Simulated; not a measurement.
A computed series for LiI: point defects

Consider a 16-atom supercell of LiI in the rock salt structure (space group Fm-3m, No. 225) at its relaxed geometry.

```
CELL_PARAMETERS angstrom
      0.00000     6.01904     6.01904
      6.01904     0.00000     6.01904
      6.01904     6.01904     0.00000
ATOMIC_POSITIONS crystal
  I  0.00000 0.00000 0.00000
  I  0.00000 0.00000 0.50000
  I  0.00000 0.50000 0.00000
  I  0.00000 0.50000 0.50000
  I  0.50000 0.00000 0.00000
  I  0.50000 0.00000 0.50000
  I  0.50000 0.50000 0.00000
  I  0.50000 0.50000 0.50000
  Li 0.25000 0.25000 0.25000
  Li 0.25000 0.25000 0.75000
  Li 0.25000 0.75000 0.25000
  Li 0.25000 0.75000 0.75000
  Li 0.75000 0.25000 0.25000
  Li 0.75000 0.25000 0.75000
  Li 0.75000 0.75000 0.25000
  Li 0.75000 0.75000 0.75000
```

One neutral defect a cell, atoms relaxed at fixed cell.

Method: PBE, scalar-relativistic without spin-orbit coupling.

| variant | pressure | largest displacement of a host atom from its site in the perfect cell |
|---|---|---|
| perfect supercell | 0.0 GPa | – |
| Li interstitial (started 2.35 Å from the nearest host atom), symmetric start | 1.2 GPa | 0.35 Å |
| B on a Li site, symmetric start | -0.3 GPa | 0.04 Å |
| Li on a I site (antisite) | 0.2 GPa | 1.08 Å |

The magnetic state is the one reached from the starting moments; the real material's order can differ, and small cells can't hold many antiferromagnetic ones. The cell is small, so the values are those of an ordered compound at a high defect concentration; dilute-limit values will differ. The mesh was chosen for an insulator and is coarse for the gapless case. Defects with a symmetric start kept the site's symmetry and may sit on a saddle; the others started slightly shaken. Starting moments died away, wholly or in part, for Li interstitial (started 2.35 Å from the nearest host atom), B on a Li site and Li on a I site (antisite); another magnetic solution may exist.
